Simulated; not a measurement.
Sc (P6₂22, No. 180, 6 atoms in the cell; start mp-601273; another form than the element's usual one): bulk modulus B0 by level of theory

No measured value is used here.

```tsv
level (code)	value (GPa)	cell (Å³/atom)
LDA	(withheld)	22.45
PBEsol	52.6	23.70
r²SCAN	52.1	25.02
```

Q: Complete the blanks.

A: 
- LDA, value (GPa): 56.4

The crystal itself was run without spin with LDA, PBEsol, r²SCAN; a magnetic state was not tried in these runs. LDA, PBEsol, r²SCAN: the bulk modulus is −V dP/dV from two relaxed cells at ±2 % in volume. LDA, PBEsol, r²SCAN: the relaxation could not lower the start's symmetry, so the cell can be a saddle point above a distorted one. Each level is taken at its own relaxed cell. Cutoffs differ between the levels. The program's density-functional and Hartree–Fock values are scalar-relativistic unless marked +SOC, with PAW data made under PBE.

A start named mp-… is a Materials Project structure, which need not be a measured phase.
